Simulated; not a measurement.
## Effect of pressure 0.9 GPa on ZrO2

Start from ZrO2 in the fluorite structure (space group Fm-3m, No. 225; a = 5.0891 Å).

The change: a hydrostatic pressure of 0.9 GPa.

Computed with DFT with r2SCAN, PAW potentials and a 500 eV plane-wave cutoff, scalar-relativistic without spin-orbit coupling, earlier PAW set. Γ-centred 11×11×11 mesh, Fermi–Dirac width 0.05 eV.

| quantity | base | changed | shift |
|---|---|---|---|
| volume per atom | 10.98 Å³ | 10.95 Å³ | -0.038 Å³ |
| density | 6.21 g/cm³ | 6.23 g/cm³ | +0.02 g/cm³ |
| lattice parameter a | 5.089 Å | 5.083 Å | -0.006 Å |
| shortest interatomic distance | 2.204 Å | 2.201 Å | -0.003 Å |
| enthalpy H = E + PV relative to the base's energy | – | +0.06 eV/atom | – |
| band gap | 3.89 eV | 3.90 eV | +0.01 eV |
| gap character | indirect, X → Γ | indirect, X → Γ | – |
| smallest direct gap | 4.29 eV | 4.30 eV | +0.01 eV |
| width of the top valence band | 1.67 eV | 1.68 eV | +0.003 eV |
| electron mass (degenerate bands, along [100]) | 0.53, 2.1 mₑ (at Γ) | 0.53, 2.1 mₑ (at Γ) | – |
| valley order (the lowest conduction-band minima on the path, energy above the VBM, named in the base's zone) | Γ 3.89 eV; a point along ⟨110⟩, about 0.8 Å⁻¹ from Γ 4.29 eV; X along ⟨100⟩ 4.29 eV; L along ⟨111⟩ 4.49 eV | Γ 3.90 eV; a point along ⟨110⟩, about 0.8 Å⁻¹ from Γ 4.30 eV; X along ⟨100⟩ 4.30 eV; L along ⟨111⟩ 4.51 eV | – |

Cost of the whole job for the changed cell (relaxation, final SCF and bands): around 23 core-seconds (rough).

Load acts through the strain it causes; cell and atoms are relaxed under it. Masses are band curvatures over ±0.01 Å⁻¹ around the edge. No phonon test of stability was made. This is not the structure that ZrO2 has at room temperature and ambient pressure.
